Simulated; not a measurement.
AlAs: response to strain

Take AlAs in the zinc blende structure (space group F-43m, No. 216) as the base.

```
AlAs
1.0
    0.00000     2.86406     2.86406
    2.86406     0.00000     2.86406
    2.86406     2.86406     0.00000
As Al
1 1
Direct
  0.75000   0.75000   0.75000
  0.00000   0.00000   0.00000
```

Cartesian axes are those of the cell as printed.

Strains are applied to the cell and any free atomic positions relax; under biaxial strain the out-of-plane vector relaxes too.

Method: PBE (plane waves to 420 eV, PAW, without spin-orbit coupling), earlier PAW set.

Candidates:
(a) biaxial strain +0.38 %, plane normal [001], relaxed out of plane
(b) biaxial strain −4.90 %, plane normal [001], relaxed out of plane
(c) biaxial strain −4.64 %, plane normal [111], relaxed out of plane
(d) biaxial strain +1.21 %, plane normal [001], relaxed out of plane
(e) strain tensor (xx, yy, zz, yz, xz, xy) = (+1.63, +2.45, +0.69, −0.32, +1.10, +1.36) %

Notes on the quantities. energy relative to the base: free energy F.

**Question.** Order them by energy relative to the base, lowest first.

**Answer.** (a) biaxial strain +0.38 %, plane normal [001], relaxed out of plane (+0.2 meV/atom), (d) biaxial strain +1.21 %, plane normal [001], relaxed out of plane (+2.2 meV/atom), (e) strain tensor (xx, yy, zz, yz, xz, xy) = (+1.63, +2.45, +0.69, −0.32, +1.10, +1.36) % (+16 meV/atom), (b) biaxial strain −4.90 %, plane normal [001], relaxed out of plane (+42 meV/atom), (c) biaxial strain −4.64 %, plane normal [111], relaxed out of plane (+52 meV/atom)

No phonon test of stability was made.

The program is an electronic-structure code.
